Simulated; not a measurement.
Base system: La2O3 (space group P-3m1, No. 164; a = 3.940 Å, c = 6.188 Å).

The values are results of DFT with PBE, PAW potentials and a 420 eV plane-wave cutoff, no spin-orbit coupling, not measurements.

Carriers are added at fixed cell with a uniform background, the atoms are relaxed, and all runs are without spin polarisation; the Fermi–Dirac width is that of 300 K.

One change was made to it. Results:

The gap character becomes indirect, H–A (21 % along) → K (base: indirect, L → M); the gap between the host's bands falls by 0.055 eV to 3.78 eV; the Fermi level relative to the doped band's edge (positive inside the band; to 0.05 eV) amounts to +0.30 eV.

### Question
Which of these changes matches the shifts?
A. holes 7.0×10^21 cm⁻³
B. holes 3.0×10^21 cm⁻³
C. holes 5.0×10^21 cm⁻³
D. electrons 7.0×10^21 cm⁻³
E. holes 2.0×10^21 cm⁻³

### Answer
D, electrons 7.0×10^21 cm⁻³. For comparison, the Fermi level from band edge in the other runs: holes 5.0×10^21 cm⁻³ gives +0.10 eV; holes 7.0×10^21 cm⁻³ gives +0.10 eV; holes 3.0×10^21 cm⁻³ gives +0.05 eV; holes 2.0×10^21 cm⁻³ gives +0.05 eV.

Carriers are added with a uniform compensating background; total energy and stress of such cells depend on the potential's zero and are not compared; many-body gap narrowing is missing at this level. Stability against distortions and magnetic order was not tested; holes in flat O 2p bands can spin-polarise, which would shift the Fermi levels of the hole-doped runs.
